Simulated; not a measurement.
## Response to strain in WS2

Start from WS2 in the 2H-MoS2 type structure (space group P6_3/mmc, No. 194; a = 3.1543 Å, c = 12.1409 Å; layered, stacked along the Cartesian z axis). Axes: x lies along a and z along c of the hexagonal cell.

Strains are applied to the cell and any free atomic positions relax; under stress the whole cell relaxes.

Levels (PAW, earlier PAW set): PBE-D3(BJ) (420 eV, without spin-orbit coupling); PBEsol-D3(BJ) (420 eV, no spin-orbit coupling).

The base cell above is that of PBE-D3(BJ); each level relaxes its own structures.

```csv
case,"band gap, PBE-D3(BJ)","band gap, PBEsol-D3(BJ)"
isotropic strain +1.04 %,0.94 eV,0.74 eV
uniaxial strain ε_xx = +0.34 %,0.89 eV,(withheld)
uniaxial strain ε_xx = +1.05 %,0.89 eV,0.67 eV
tensor shear ε_xz = +0.73 %,0.89 eV,0.66 eV
"uniaxial stress, 5 GPa compression along x",0.89 eV,0.64 eV
"uniaxial stress, 2 GPa compression along x",0.89 eV,(withheld)
tensor shear ε_yz = −0.90 %,0.89 eV,(withheld)
tensor shear ε_yz = +2.16 %,0.88 eV,(withheld)
```

**Question.** Complete the table.

**Answer.** 
- uniaxial strain ε_xx = +0.34 %, band gap, PBEsol-D3(BJ): 0.66 eV
- uniaxial stress, 2 GPa compression along x, band gap, PBEsol-D3(BJ): 0.65 eV
- tensor shear ε_yz = −0.90 %, band gap, PBEsol-D3(BJ): 0.65 eV
- tensor shear ε_yz = +2.16 %, band gap, PBEsol-D3(BJ): 0.64 eV

PBE-D3(BJ) lies above PBEsol-D3(BJ) in every row. Near ties aside, they put the cases in the same order.

Spin-orbit coupling, missing from the scalar runs, can matter with W. Gaps are read on the SCF mesh and a high-symmetry path. Stability under load was not tested beyond the relaxation.
